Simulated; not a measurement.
**Response to strain in AlN**

Start from AlN in the wurtzite structure (space group P6_3mc, No. 186; a = 3.114 Å, c = 4.983 Å).

Strains are applied to the cell and any free atomic positions relax.

Calculations: Kohn–Sham DFT with the PBEsol functional, run with PAW and 420 eV plane waves, no spin-orbit coupling.

Notes on the quantities. pressure: mean of the normal stresses, compression positive; energy relative to the base: free energy F.

| variant | pressure | energy relative to the base | electron mass | shortest interatomic distance |
|---|---|---|---|---|
| base | 0.01 GPa | 0 meV/atom | – | 3.574 bohr |
| isotropic strain −3.00 % | 21.92 GPa | +58 meV/atom | 0.33 mₑ (at Γ) | 3.466 bohr |
| isotropic strain −2.40 % | 16.87 GPa | +37 meV/atom | 0.33 mₑ (at Γ) | 3.487 bohr |
| isotropic strain −1.80 % | 12.18 GPa | +20 meV/atom | 0.32 mₑ (at Γ) | 3.509 bohr |
| isotropic strain −1.20 % | 7.82 GPa | +8.8 meV/atom | 0.31 mₑ (at Γ) | 3.531 bohr |
| isotropic strain −0.60 % | 3.76 GPa | +2.2 meV/atom | – | 3.553 bohr |

The levels and masses belong to the bands next to the band gap. Effective masses come from finite differences of ±0.01 Å⁻¹. No phonon test of stability was made.
